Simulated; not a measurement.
We consider Rb2TiCl6 (Fm-3m, No. 225, 9 atoms in the cell; start COD 1010193), described by r²SCAN+rVV10 (plane waves, PAW).

Settings: plane-wave cutoff 560 eV, 6×6×6 k mesh, Fermi–Dirac smearing 0.01 eV, no spin polarisation, scalar-relativistic PAW data made under PBE.

Cell (relaxed at this level):

Space group Fm-3m (No. 225); a = b = c = 9.8481 Å, α = β = γ = 90.00°

```
atom  site  symmetry       x       y       z
----  ----  --------  ------  ------  ------
Rb      8c      -43m  0.2500  0.2500  0.2500
Ti      4a      m-3m  0.0000  0.0000  0.0000
Cl     24e      4m.m  0.0000  0.0000  0.2383
```
(The calculation used a cell of 9 atoms; values per cell refer to that cell.)

Task: Estimate the band gap and Γ–Γ gap that the calculation returns.

Result: 
* **band gap**: 2.41 eV (on the SCF k mesh)
* **Γ–Γ gap**: 2.45 eV

Note: the relaxation could not lower the start's symmetry, so the cell can be a saddle point above a distorted one.

Spin–orbit coupling is not included.

The computed numbers hold no vibrational or temperature effects.

Computing time: roughly 2.8 core-minutes.
